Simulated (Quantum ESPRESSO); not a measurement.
**Refining one setting for SrMg6Mo (P4/mmm, 8 atoms in the cell)**

```
CELL_PARAMETERS angstrom
      6.64451     0.00000     0.00000
      0.00000     6.64451     0.00000
      0.00000     0.00000     4.41709
ATOMIC_POSITIONS crystal
  Sr 0.50000 0.50000 0.50000
  Mg 0.50000 0.00000 0.50000
  Mg 0.00000 0.50000 0.50000
  Mg 0.21624 0.78376 0.00000
  Mg 0.78376 0.21624 0.00000
  Mg 0.21624 0.21624 0.00000
  Mg 0.78376 0.78376 0.00000
  Mo 0.00000 0.00000 0.50000
```

Method: PBEsol, PseudoDojo standard norm-conserving (PBESOL) pseudopotentials (plane waves; Quantum ESPRESSO).

The starting cell comes from a database of computed structures (which also holds hypothetical and non-ambient phases and stackings), without a prior relaxation at this level. Its lattice was rescaled by a random factor within 2.5 % of one. Spin polarisation is off. Without a gap the 3 3 4 mesh is still coarse (it stands for a supercell whose shortest vector is 18 Å).

Held fixed: ecutwfc = 85 Ry; occupations = smearing; smearing = gauss; degauss = 0.0073499 Ry; potentials = {Sr: Sr.upf, Mg: Mg.upf, Mo: Mo.upf}; conv_thr = 1e-10 Ry; mixing_beta = 0.3.

ΔF is the free energy per atom less that of the last row (automatic 5 5 7 0 0 0).

```csv
K_POINTS,ΔF (meV/atom),pressure (GPa),largest force (eV/Å),k-points,plane waves
automatic 1 1 1 0 0 0,190.7,-1.66,0.362,1,17397
automatic 1 1 2 0 0 0,176.6,-2.46,0.021,2,17464
automatic 2 2 2 0 0 0,-29.4,-2.96,0.028,6,17464
automatic 2 2 3 0 0 0,-17.9,-2.75,0.107,6,17452
automatic 3 3 4 0 0 0,-6.4,-2.69,0.043,9,17464
automatic 4 4 6 0 0 0,-0.57,-2.69,0.019,24,17464
automatic 5 5 7 0 0 0,0.00,-2.70,0.017,24,17460
```

Energy within 2 meV/atom of the last row: from K_POINTS = automatic 4 4 6 0 0 0 on; the one before it is off by 6.4 meV/atom. Only the last setting checks this, so the series should go further.
